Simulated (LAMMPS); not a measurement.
Impacts of Si atoms on a fresh (001) slab of Si (diamond structure) at 300 K, 0° from the normal (azimuth 0°), up to 40 at each energy; slab depth and time followed grow with the energy.

Computed with classical MD, pair style tersoff/zbl, file SiC.tersoff.zbl; code LAMMPS.

| energy (eV) | mean depth of stopped ions | reflected | sputter yield | vacant sites below 4 Å |
|---|---|---|---|---|
| 20 | 0.8 ± 0.2 Å | 0 of 40 | 0.03 ± 0.02 atoms/ion | 0 |
| 50 | 2.0 ± 0.3 Å | 2 of 40 | 0.05 ± 0.03 atoms/ion | 0.20 ± 0.07 |
| 100 | 2.5 ± 0.4 Å | 2 of 40 | 0.05 ± 0.03 atoms/ion | 0.9 ± 0.1 |
| 200 | 3.0 ± 0.4 Å | 0 of 40 | 0.10 ± 0.05 atoms/ion | 2.5 ± 0.2 |
| 300 | 6.5 ± 0.5 Å | 1 of 40 | 0.23 ± 0.08 atoms/ion | 5.6 ± 0.4 |
| 500 | 13 ± 1 Å | 1 of 40 | 0.15 ± 0.06 atoms/ion | 10.7 ± 0.3 |
| 750 | 26 ± 2 Å | 0 of 40 | 0.4 ± 0.1 atoms/ion | 16.6 ± 0.5 |

Caution: no electronic stopping, which lengthens ranges.

Caution: at 750 eV some ions came near the held bottom of the slab (55 Å deep), so the tail of the depths is cut and their mean may be too low.

Caution: depths under zero lie above the old surface, the extra atoms can include the ion, and sites are counted after a short relaxation.

Caution: the (001) face starts bulk-cut, without dimer rows.

The ± values are statistical; the model's systematic error is not in them.
